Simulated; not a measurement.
Consider this model of liquid or glassy (it is in mid-quench) Ta16O42Si. The frame is taken from the quench, at a set temperature of 1885 K (mean kinetic temperature of the ramp that ends there 2137 K), run with the CHGNet potential and a short-range wall. O atoms were pushed apart under 1.9 Å during the dynamics, to hinder bonds among them. The volume is set by the preparation, not predicted. It is a model cell: composition and starting density were chosen by hand, and all elements were melted together. The stretch lasted under a few ps.

```
CELL_PARAMETERS angstrom
      9.42309     0.00000     0.00000
      0.00000     9.42309     0.00000
      0.00000     0.00000     9.42309
ATOMIC_POSITIONS crystal
  Ta 0.77689 0.10388 0.38599
  Ta 0.97843 0.61829 0.73262
  Ta 0.43919 0.01004 0.45320
  Ta 0.49723 0.44333 0.20050
  Ta 0.60704 0.35902 0.57349
  Ta 0.86004 0.24586 0.83784
  Ta 0.23210 0.74173 0.15182
  Ta 0.32179 0.47572 0.85194
  Ta 0.33670 0.12832 0.10549
  Ta 0.48794 0.80531 0.85576
  Ta 0.06157 0.86787 0.47976
  Ta 0.70017 0.74691 0.56959
  Ta 0.21934 0.04768 0.75031
  Ta 0.96609 0.51185 0.05078
  Ta 0.70703 0.00347 0.09834
  Ta 0.08187 0.17773 0.28501
  O  0.92556 0.60073 0.21671
  O  0.80442 0.26401 0.50217
  O  0.29528 0.14401 0.32559
  O  0.52327 0.23109 0.09333
  O  0.53074 0.39739 0.39166
  O  0.15847 0.44777 0.99401
  O  0.03326 0.06821 0.45930
  O  0.67552 0.68213 0.35915
  O  0.09306 0.74868 0.29605
  O  0.37701 0.40709 0.04010
  O  0.95834 0.40073 0.71085
  O  0.94087 0.67751 0.54980
  O  0.59247 0.12929 0.47511
  O  0.92365 0.07578 0.21954
  O  0.76362 0.09106 0.93307
  O  0.66081 0.15994 0.25384
  O  0.66752 0.27416 0.76243
  O  0.82524 0.90600 0.47408
  O  0.25605 0.89849 0.49159
  O  0.15452 0.17157 0.07678
  O  0.33246 0.88813 0.74938
  O  0.53393 0.94884 0.29395
  O  0.03456 0.36512 0.30864
  O  0.53872 0.92768 0.01970
  O  0.68713 0.53489 0.61902
  O  0.39656 0.72629 0.00371
  O  0.67523 0.53587 0.12741
  O  0.05091 0.87715 0.68278
  O  0.69679 0.78690 0.78881
  O  0.52742 0.84719 0.56917
  O  0.38604 0.61410 0.24975
  O  0.31274 0.12263 0.60049
  O  0.40559 0.39206 0.69107
  O  0.86582 0.62776 0.90362
  O  0.17217 0.62556 0.76228
  O  0.77917 0.83030 0.15349
  O  0.45718 0.61941 0.77142
  O  0.28725 0.95081 0.16197
  O  0.34309 0.08980 0.89666
  O  0.08807 0.71434 0.02258
  O  0.87656 0.33730 0.01334
  O  0.99078 0.10765 0.83067
  Si 0.75584 0.67332 0.21471
```

Level of theory: PBE, scalar-relativistic without spin-orbit coupling (plane waves to 420 eV, PAW). Sampling: the zone centre alone; Fermi-Dirac width 0.1 eV; no spin polarisation.

### Question
What static pressure (without the ions' kinetic part) does the frame have on this sampling and cutoff?

### Answer
0.58 GPa

### Question
Predict the force on each atom.

### Answer

```
atom     Fx     Fy     Fz
----  -----  -----  -----
Ta1    4.45  -0.50   5.11
Ta2    1.71  -3.14   1.20
Ta3   -2.26  -2.77  -1.66
Ta4    1.26   2.39  -2.18
Ta5    1.44  -1.28   3.82
Ta6   -0.60   2.03  -2.09
Ta7    0.92   1.70   0.33
Ta8    0.55   3.38  -1.42
Ta9    4.63   0.24  -1.25
Ta10   1.02  -0.03  -3.11
Ta11  -0.33  -1.34   1.17
Ta12   0.10   0.73  -0.40
Ta13  -2.19  -1.31  -0.36
Ta14   2.58   0.68  -2.81
Ta15  -3.56   3.43  -0.71
Ta16   1.79   2.97  -0.15
O17   -3.34   0.61   1.22
O18   -0.92   0.62  -0.30
O19    0.24   1.26  -0.27
O20   -1.98  -0.07   0.52
O21   -0.48  -0.43   0.06
O22   -3.51   0.92  -0.76
O23    0.18   1.17  -0.43
O24   -0.35   0.26   3.24
O25    1.35   1.74   2.02
O26    1.18   1.26  -1.24
O27   -0.14   1.99   1.79
O28   -1.53   0.57  -1.13
O29   -1.42   1.84   4.33
O30   -2.63  -0.61  -0.64
O31   -0.85  -1.80   1.91
O32    1.75  -0.12  -4.04
O33    0.13   0.50  -2.03
O34   -1.66  -0.35   0.44
O35   -0.16  -0.81  -1.36
O36   -2.83   1.92   1.55
O37    0.70  -1.74   0.91
O38   -0.49  -0.30   0.52
O39    0.74  -2.69  -0.76
O40    1.68   1.09  -0.55
O41   -0.36   0.63  -1.09
O42   -2.26  -1.81   1.50
O43   -1.54   0.30   0.71
O44    0.84   0.19  -0.01
O45   -1.18   0.13  -2.57
O46    1.01   0.06  -0.56
O47   -0.44  -1.99  -1.04
O48    0.01   1.43   0.77
O49    0.09  -1.63   0.01
O50    1.21  -1.71   0.64
O51    0.51  -2.07   0.09
O52    0.84  -0.80  -0.68
O53   -0.31   0.09   1.88
O54   -1.29  -5.38  -0.50
O55   -0.84   1.82   0.80
O56    1.37  -0.27   0.92
O57   -0.22   0.11   0.60
O58    4.05  -0.53  -1.78
Si59   1.35  -2.57  -0.17
```
(forces in eV/Å)
